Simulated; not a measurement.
Substrate model: wurtzite AlN(10-10), 3x2 cell, 3 double layers, lowest double layer fixed; cell 9.3 x 10.0 Å; about 6 Å thick over its heavy atoms, 24 atoms held. These are PBE-D3(BJ) (plane waves to 420 eV, PAW) values and carry that method's errors. Sampling: 1x1x1 k points. The slab states were run without spin polarisation. Slab thickness, cell and mesh are as stated and are not converged limits. All energies are electronic energies at 0 K, without vibrations. Relaxed states are local minima reached from one prepared geometry each.

Two relaxed structures of one slab, which carries what is left from the product of an earlier step (GeH4 dissociates at its Ge-H bond, H on Al and Ge on N (to an N site 1.8 Å from the first)). First:

| atom | x (Å) | y (Å) | z (Å) |
|---|---|---|---|
| Al(2) | 1.568 | 2.453 | 6.446 |
| N(3) | 1.587 | 4.362 | 6.370 |
| Al(14) | 1.516 | 7.420 | 6.371 |
| N(24) | 3.114 | 1.860 | 7.202 |
| Al(25) | 3.114 | 0.087 | 7.095 |
| Al(26) | 4.660 | 2.453 | 6.446 |
| N(27) | 4.641 | 4.363 | 6.370 |
| N(36) | 3.114 | 6.861 | 7.240 |
| Al(37) | 3.114 | 4.906 | 7.333 |
| Al(38) | 4.713 | 7.420 | 6.372 |
| Ge(a0) | 3.114 | 7.504 | 8.987 |
| H(a1) | 3.114 | 4.677 | 8.932 |
| H(a2) | 3.113 | 9.131 | 8.790 |
| H(a3) | 4.417 | 7.251 | 9.746 |
| H(a4) | 1.811 | 7.249 | 9.747 |

Second:

| atom | x (Å) | y (Å) | z (Å) |
|---|---|---|---|
| Al(2) | 1.521 | 2.465 | 6.405 |
| N(3) | 1.592 | 4.357 | 6.370 |
| Al(14) | 1.544 | 7.424 | 6.403 |
| N(24) | 3.112 | 1.824 | 7.241 |
| Al(25) | 3.096 | -0.064 | 7.209 |
| Al(26) | 4.704 | 2.460 | 6.405 |
| N(27) | 4.635 | 4.351 | 6.364 |
| N(36) | 3.124 | 6.897 | 7.283 |
| Al(37) | 3.118 | 4.990 | 7.324 |
| Al(38) | 4.696 | 7.433 | 6.412 |
| Ge(a0) | 3.222 | 7.589 | 9.215 |
| H(a1) | 3.109 | 2.187 | 8.204 |
| H(a2) | 2.753 | 9.296 | 8.771 |
| H(a3) | 4.737 | 8.193 | 9.036 |
| H(a4) | 3.141 | 4.438 | 8.844 |

### Question
Which bonds form or break outright between them (leaving out contacts that only stretch or tighten), and what is the energy change?

### Answer
```tsv
pair	first (Å)	second (Å)	change
N(24)-H(a1)	3.31	1.03	forms
Al(37)-H(a1)	1.62	2.94	breaks
Al(37)-H(a4)	3.61	1.62	forms
Ge(a0)-H(a4)	1.53	3.17	breaks
```
Energy change -1.08 eV.
